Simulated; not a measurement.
# Carrier doping in C

The parent structure is C in the diamond structure (space group Fd-3m, No. 227).

```xyz
2
Lattice="0.0000 1.7801 1.7801 1.7801 0.0000 1.7801 1.7801 1.7801 0.0000" Properties=species:S:1:pos:R:3 pbc="T T T"
C      0.0000     0.0000     0.0000
C      0.8901     0.8901     0.8901
```

Carriers are added at fixed cell with a uniform background; the Fermi–Dirac width is that of 300 K.

Method: r2SCAN (plane waves to 500 eV, PAW, without spin-orbit coupling).

Notes on the quantities. Fermi level from band edge: Fermi level relative to the doped band's edge (positive inside the band; to 0.05 eV).

| change | Fermi level from band edge | gap between the host's bands | gap character |
|---|---|---|---|
| undoped | – | 4.36 eV | indirect, Γ → a point along ⟨100⟩, 1.27 Å⁻¹ from Γ |
| electrons 7.0×10^20 cm⁻³ | [?] | 4.36 eV | indirect, Γ → a point along ⟨100⟩, 1.27 Å⁻¹ from Γ |
| electrons 1.5×10^21 cm⁻³ | +0.30 eV | 4.35 eV | indirect, Γ → a point along ⟨100⟩, 1.27 Å⁻¹ from Γ |
| electrons 7.0×10^21 cm⁻³ | [?] | 4.32 eV | indirect, Γ → a point along ⟨100⟩, 1.27 Å⁻¹ from Γ |
| electrons 2.0×10^22 cm⁻³ | +1.30 eV | 4.25 eV | indirect, Γ → a point along ⟨100⟩, 1.27 Å⁻¹ from Γ |
| holes 7.0×10^20 cm⁻³ | +0.20 eV | 4.37 eV | indirect, Γ → a point along ⟨100⟩, 1.27 Å⁻¹ from Γ |
| holes 1.5×10^21 cm⁻³ | +0.35 eV | 4.38 eV | indirect, Γ → a point along ⟨100⟩, 1.27 Å⁻¹ from Γ |
| holes 7.0×10^21 cm⁻³ | +0.95 eV | 4.43 eV | indirect, Γ → a point along ⟨100⟩, 1.27 Å⁻¹ from Γ |
| holes 2.0×10^22 cm⁻³ | [?] | 4.54 eV | indirect, Γ → Γ–X (71 % along) |

Q: Some entries are withheld; estimate them.

A: 
- electrons 7.0×10^20 cm⁻³, Fermi level from band edge: +0.15 eV
- electrons 7.0×10^21 cm⁻³, Fermi level from band edge: +0.75 eV
- holes 2.0×10^22 cm⁻³, Fermi level from band edge: +1.75 eV

Charged cell with a jellium background: band edges are those of the host's band count, and energies are not comparable with the neutral cell. No symmetry-breaking start was tried, so stability is untested.

The program is a first-principles code.
